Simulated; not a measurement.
Base system: CoAgO2 (space group P6_3/mmc, No. 194; a = 2.843 Å, c = 12.245 Å; non-magnetic; a cell from a computed database, its experimental status unchecked). Axes: x lies along a and z along c of the hexagonal cell.

Computed with an electronic-structure code, PBEsol, PAW, cutoff 420 eV, without spin-orbit coupling.

Base values:

The pressure comes out as 0.0 kbar and the shortest interatomic distance comes out as 1.894 Å.

Perturbation: biaxial strain −2.38 %, plane normal [001], relaxed out of plane (Cartesian); in-plane vectors clamped, the third vector and the atoms free.

Question: Estimate the effect on the ratio −ε⊥/ε∥.

Answer: The ratio −ε⊥/ε∥ comes out as 0.66.

Question: How does this affect the pressure?

Answer: The pressure (mean of the normal stresses, compression positive) goes from zero to 60.4 kbar.

Question: What happens to the shortest interatomic distance?

Answer: The shortest interatomic distance shrinks by 0.019 Å, from 1.894 Å to 1.875 Å.

Whether these cells are dynamically stable was not tested. Starting moments died away, wholly or in part, for the base; another magnetic solution may exist. No Hubbard U is applied. The final runs are not spin-polarised.
